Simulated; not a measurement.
Consider WO3 (space group P6/mmm, No. 191; a = 7.390 Å, c = 3.800 Å).

Method: PBEsol/PAW, without spin-orbit coupling, earlier PAW set.

One change was made to it. Results:

The volume per atom rises by 1.52 Å³ (14.98 Å³ → 16.50 Å³); the band gap goes from 0.62 eV to zero.

Problem. Which change produced these results?
(A) W → Cr
(B) W → Ta
(C) O → Te

Solution. B, W → Ta. For comparison, the volume per atom in the other runs: O → Te gives 39.97 Å³; W → Cr gives 12.44 Å³.

With W present, leaving out spin-orbit coupling can change the band edges. Stability against distortions was not tested. As relaxed here, TaO3, WTe3 and CrO3 are hypothetical phases, not in the database extracts checked. Starting moments died away, wholly or in part, for W → Cr; another magnetic solution may exist. No Hubbard U is applied and the magnetic state is the run's own (CrO3 non-magnetic); small cells can't hold the antiferromagnetic order that many such compounds have, so gaps and moments can be off. Spin-polarised in the final run: TaO3; the other runs are not. WTe3 has a high density of states at the Fermi level and may be magnetic at this level.
